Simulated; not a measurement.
A 217-atom cell of Ga on the Si site + 1 H in silicon, charge 0, off equilibrium (a step of a relaxation). Level of theory: PBE, PAW (plane waves to 420 eV). Γ-point k-points, no spin polarisation. The relaxation began from host sites, with small random moves. Other starts of this defect can end lower.

```
217
Lattice="16.410 0.000 0.000 0.000 16.410 0.000 0.000 0.000 16.410" Properties=species:S:1:pos:R:3 pbc="T T T"
Ga    -0.213    -0.174    -0.236
Si     0.014     2.678     2.721
Si     1.481     1.535     1.535
Si     1.368     4.111     4.106
Si     2.766    -0.051     2.728
Si     2.696     2.704     0.033
Si     4.105     1.364     4.110
Si     4.104     4.111     1.367
Si     0.001    -0.007     5.476
Si     0.007     2.729     8.204
Si     1.376     1.369     6.834
Si     1.374     4.100     9.567
Si     2.730    -0.007     8.207
Si     2.732     2.736     5.478
Si     4.112     1.367     9.573
Si     4.096     4.106     6.843
Si    -0.005    -0.007    10.943
Si     0.030     2.700    13.636
Si     1.371     1.376    12.308
Si     1.361     4.104    15.036
Si     2.688    -0.035    13.662
Si     2.731     2.742    10.935
Si     4.098     1.373    15.037
Si     4.098     4.095    12.311
Si     0.001     5.479     0.000
Si    -0.002     8.207     2.744
Si     1.366     6.843     1.360
Si     1.364     9.579     4.097
Si     2.733     5.461     2.736
Si     2.740     8.199     0.004
Si     4.100     6.845     4.107
Si     4.106     9.567     1.373
Si     0.000     5.479     5.470
Si    -0.001     8.206     8.196
Si     1.376     6.838     6.835
Si     1.360     9.570     9.577
Si     2.737     5.472     8.196
Si     2.739     8.201     5.477
Si     4.097     6.845     9.570
Si     4.096     9.567     6.836
Si     0.006     5.473    10.934
Si     0.005     8.201    13.681
Si     1.374     6.831    12.306
Si     1.375     9.574    15.046
Si     2.732     5.470    13.666
Si     2.734     8.197    10.936
Si     4.094     6.841    15.043
Si     4.108     9.579    12.306
Si    -0.006    10.933    -0.002
Si    -0.014    13.663     2.678
Si     1.371    12.312     1.374
Si     1.373    15.043     4.096
Si     2.728    10.944     2.739
Si     2.679    13.685    -0.018
Si     4.098    12.300     4.105
Si     4.109    15.047     1.372
Si     0.008    10.937     5.468
Si    -0.004    13.668     8.202
Si     1.363    12.300     6.834
Si     1.363    15.036     9.569
Si     2.737    10.931     8.206
Si     2.743    13.678     5.474
Si     4.097    12.314     9.575
Si     4.104    15.041     6.829
Si    -0.004    10.947    10.944
Si    -0.054    13.655    13.659
Si     1.366    12.304    12.300
Si     1.369    14.993    15.008
Si     2.735    10.948    13.670
Si     2.734    13.669    10.933
Si     4.099    12.314    15.037
Si     4.100    15.042    12.316
Si     5.476     0.000    -0.006
Si     5.474     2.737     2.727
Si     6.837     1.366     1.359
Si     6.837     4.096     4.096
Si     8.212     0.002     2.730
Si     8.210     2.734    -0.008
Si     9.573     1.363     4.095
Si     9.570     4.111     1.366
Si     5.471     0.007     5.464
Si     5.471     2.744     8.206
Si     6.830     1.372     6.834
Si     6.831     4.102     9.579
Si     8.202     0.000     8.213
Si     8.204     2.730     5.463
Si     9.575     1.375     9.568
Si     9.576     4.110     6.841
Si     5.476     0.005    10.945
Si     5.466     2.731    13.682
Si     6.841     1.360    12.311
Si     6.841     4.103    15.034
Si     8.209    -0.008    13.674
Si     8.200     2.740    10.934
Si     9.579     1.371    15.047
Si     9.581     4.106    12.305
Si     5.473     5.471     0.009
Si     5.470     8.198     2.740
Si     6.846     6.840     1.365
Si     6.835     9.571     4.111
Si     8.207     5.479     2.733
Si     8.196     8.206     0.002
Si     9.573     6.829     4.105
Si     9.571     9.569     1.359
Si     5.475     5.468     5.463
Si     5.463     8.201     8.201
Si     6.845     6.833     6.840
Si     6.830     9.572     9.578
Si     8.209     5.470     8.213
Si     8.202     8.213     5.471
Si     9.579     6.834     9.577
Si     9.581     9.575     6.836
Si     5.477     5.468    10.935
Si     5.468     8.197    13.672
Si     6.841     6.844    12.313
Si     6.833     9.565    15.046
Si     8.204     5.464    13.682
Si     8.201     8.199    10.945
Si     9.580     6.843    15.042
Si     9.568     9.579    12.303
Si     5.477    10.940     0.006
Si     5.468    13.670     2.727
Si     6.845    12.304     1.372
Si     6.832    15.046     4.108
Si     8.204    10.935     2.727
Si     8.196    13.676    -0.002
Si     9.564    12.309     4.104
Si     9.581    15.040     1.367
Si     5.473    10.932     5.468
Si     5.467    13.680     8.212
Si     6.830    12.305     6.834
Si     6.841    15.049     9.568
Si     8.213    10.943     8.208
Si     8.197    13.673     5.472
Si     9.566    12.302     9.570
Si     9.572    15.039     6.846
Si     5.461    10.941    10.941
Si     5.477    13.674    13.680
Si     6.839    12.301    12.314
Si     6.838    15.051    15.045
Si     8.201    10.945    13.669
Si     8.200    13.679    10.934
Si     9.575    12.299    15.046
Si     9.581    15.043    12.310
Si    10.940     0.001    -0.009
Si    10.931     2.732     2.736
Si    12.301     1.362     1.369
Si    12.303     4.109     4.098
Si    13.728     0.028     2.732
Si    13.619     2.741     0.021
Si    15.041     1.373     4.109
Si    15.044     4.111     1.365
Si    10.935    -0.007     5.467
Si    10.934     2.737     8.211
Si    12.302     1.365     6.844
Si    12.303     4.100     9.565
Si    13.668    -0.001     8.211
Si    13.677     2.743     5.474
Si    15.035     1.370     9.576
Si    15.046     4.100     6.845
Si    10.947     0.001    10.935
Si    10.932     2.735    13.671
Si    12.303     1.370    12.300
Si    12.304     4.094    15.043
Si    13.691     0.027    13.726
Si    13.669     2.729    10.938
Si    15.024     1.424    15.032
Si    15.050     4.098    12.308
Si    10.942     5.478     0.003
Si    10.938     8.198     2.729
Si    12.316     6.841     1.368
Si    12.316     9.574     4.101
Si    13.674     5.466     2.743
Si    13.681     8.208    -0.006
Si    15.049     6.840     4.108
Si    15.038     9.580     1.369
Si    10.943     5.472     5.462
Si    10.935     8.212     8.208
Si    12.307     6.830     6.843
Si    12.304     9.564     9.573
Si    13.684     5.470     8.204
Si    13.673     8.210     5.463
Si    15.045     6.839     9.564
Si    15.050     9.577     6.840
Si    10.938     5.477    10.935
Si    10.938     8.197    13.678
Si    12.313     6.834    12.301
Si    12.302     9.566    15.041
Si    13.671     5.471    13.667
Si    13.667     8.202    10.938
Si    15.046     6.834    15.035
Si    15.049     9.576    12.302
Si    10.934    10.947     0.002
Si    10.946    13.680     2.739
Si    12.312    12.307     1.375
Si    12.309    15.051     4.099
Si    13.670    10.937     2.728
Si    13.728    13.649    -0.012
Si    15.034    12.308     4.106
Si    15.046    15.074     1.419
Si    10.947    10.944     5.474
Si    10.936    13.682     8.209
Si    12.301    12.312     6.833
Si    12.307    15.048     9.580
Si    13.678    10.937     8.213
Si    13.675    13.684     5.473
Si    15.047    12.305     9.566
Si    15.039    15.037     6.844
Si    10.940    10.949    10.940
Si    10.931    13.674    13.673
Si    12.306    12.301    12.313
Si    12.306    15.039    15.051
Si    13.682    10.945    13.678
Si    13.675    13.680    10.948
Si    15.047    12.302    15.037
Si    15.035    15.037    12.307
H      0.706     0.762     0.762
```

Q: Which atoms (counted from 1) feel the largest forces, and how much energy is released by the end of this relaxation?

A: 
```
atom      Fx     Fy     Fz  size (eV/Å)
-----  -----  -----  -----  -----------
Si3     2.97   0.84   2.00         3.68
H217   -1.78  -1.82  -1.78         3.11
Si2    -1.02   1.60   1.09         2.19
Si6     0.92   0.99  -0.79         1.57
Si167  -0.44   0.78  -0.31         0.95
```
Relaxation lowers the energy by 1.04 eV.
